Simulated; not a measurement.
## Parameter sweep on MgTi (Amm2, 6 atoms in the cell)

```
CELL_PARAMETERS angstrom
      4.87896     0.00000     0.00000
      0.00000     4.49768     2.69305
      0.00000    -4.49768     2.69305
ATOMIC_POSITIONS crystal
  Mg 0.00000 0.33230 0.99508
  Mg 0.00000 0.99508 0.33230
  Mg 0.50000 0.33887 0.33887
  Ti 0.00000 0.67393 0.67393
  Ti 0.50000 0.67243 0.98739
  Ti 0.50000 0.98739 0.67243
```
Moments meant for the start (each program seeds them in its own way; μB, in the order of the atoms Mg Mg Mg Ti Ti Ti): 0.0 0.0 0.0 0.0 1.0 1.0.

Base run A: PBEsol, default PAW files made with PBE, self-consistent single point.

Its settings: basis.ecutwfc = 420 eV; kpoints.mp_grid.grid = 3 4 4; hamiltonian.xc = pbesol; hamiltonian.pseudopotentials = {kind: paw} (the program's default PAW files); magnetization.spin_polarized = true; scf.occupations.method = gaussian; scf.occupations.width = 0.05 eV.

The starting cell comes from a database of computed structures (which also holds hypothetical and non-ambient phases and stackings), without a prior relaxation at this level. The magnetic order is the one reached from the typed start; others were not searched systematically. The program's pressure includes its estimate of the finite-basis (Pulay) stress. Without a gap this mesh is coarse (it stands for a supercell whose shortest vector is 15 Å).

ΔF is the free energy per atom less that of run A. 

Run A gave: pressure (GPa) -2.25; largest force (eV/Å) 0.104; size of the net moment (μB/atom) 0.62; iterations 20.

Runs:
- B: scf.algorithm: default → direct_min
- C: scf.eigensolver.kind: default (the program chose band_cg) → davidson
- D: basis.precision: default → f64
- E: scf.self_checks: default → high

### Question
Which runs reach the base run's state, and which takes the fewest iterations? Does that make it the cheapest?

### Answer
Runs B, C, D, E gave the same state as A (within 1 meV/atom and 0.1 μB a site). The fewest iterations to that state were 14 (B); the most were 20. That doesn't make B the cheapest: a step of direct minimisation isn't the same work as an iteration of the default algorithm, and by rough timings on shared machines B took several times the core time of A.

```csv
run,ΔF (meV/atom),pressure (GPa),largest force (eV/Å),size of the net moment (μB/atom),iterations
A,0.00,-2.25,0.104,0.62,20
B,0.00,-2.25,0.104,0.62,14
C,0.00,-2.25,0.104,0.62,20
D,0.00,-2.25,0.104,0.62,20
E,0.00,-2.25,0.104,0.62,20
```

Keys are those of the program.
